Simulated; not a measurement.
Terminations of the (100) surface of fcc Cu, measured from the surface 'clean 1x1'. Atoms come from or go to: Al: fcc Al, Au: fcc Au, Cu: fcc Cu, Mn: fcc-type Mn, layered antiferromagnet, Pb: fcc Pb, Pt: fcc Pt, Re: hcp Re, Si: silicon, Sn: beta tin, Te: trigonal Te, V: bcc V, Y: hcp Y. ΔE is the energy of forming the row's surface from that one (negative: more stable at these reservoirs); the vacuum level's shift is aligned on the shared bottom. No zero-point or thermal terms. These are constructed structures in small cells; real faces may alloy, dewet or reconstruct in larger ones, and not all known structures of the face are among them. Slabs of about 9 Å with all that they carry, Fermi-Dirac smearing of 0.1 eV. Bottom of the slabs: a bare face, its two planes held. Relaxed from the named starts with such symmetry as they have, on meshes of like density; energies extrapolated to zero smearing; no spin-orbit coupling, no U. Spin-polarised runs, if any, are marked in brackets, and their order is one that fits the cell; the others ran without spin. A dash marks a value that is undefined for that row (no clear gap, or no work function of a gapped slab) or was not read reliably on its mesh.

All values below come from PBE (plane waves to 420 eV, PAW).

| surface | atoms added per 1x1 | ΔE per 1x1 (eV) | shift of the vacuum level (eV) | work function (eV) |
|---|---|---|---|---|
| a layer of Si in place of the second plane | -1 Cu, +1 Si | 0.20 | 0.20 | 4.70 |
| a layer of Re in place of the third plane | -1 Cu, +1 Re | [?] | -0.36 | 4.16 |
| a pseudomorphic layer of Sn in the host's stacking | +1 Sn | 0.82 | -0.84 | 3.72 |
| c(2x2) surface alloy, Al on one Cu site of the top plane | +0.5 Al, -0.5 Cu | -0.37 | -0.10 | 4.45 |
| c(2x2) layer of Pb, one a cell, on the site that continues the host's stacking | +0.5 Pb | [?] | -0.55 | 4.00 |
| c(2x2) surface alloy, Au on one Cu site of the top plane | +0.5 Au, -0.5 Cu | -0.21 | 0.35 | 4.86 |
| c(2x2), one Cu site of the top plane empty | -0.5 Cu | 0.26 | -0.58 | 3.97 |
| a layer of V in place of the second plane [spin start, no net moment] | -1 Cu, +1 V | [?] | -0.47 | 4.11 |
| c(2x2) layer of Y, one a cell, on the site that continues the host's stacking | +0.5 Y | -0.10 | -1.19 | 3.34 |
| c(2x2) surface alloy, Pt on one Cu site of the top plane | -0.5 Cu, +0.5 Pt | [?] | 0.66 | 5.17 |
| c(2x2) surface alloy, Mn on one Cu site of the top plane [spin, 4.2 μB a cell] | -0.5 Cu, +0.5 Mn | 0.23 | -0.24 | 4.28 |
| c(2x2) layer of Te, one a cell, on the site that continues the host's stacking | +0.5 Te | -0.52 | -0.12 | 4.43 |

Question: Fill in the missing entries.

Answer: 
- a layer of Re in place of the third plane, ΔE per 1x1 (eV): 0.72
- c(2x2) layer of Pb, one a cell, on the site that continues the host's stacking, ΔE per 1x1 (eV): -0.28
- a layer of V in place of the second plane [spin start, no net moment], ΔE per 1x1 (eV): 0.33
- c(2x2) surface alloy, Pt on one Cu site of the top plane, ΔE per 1x1 (eV): -0.16
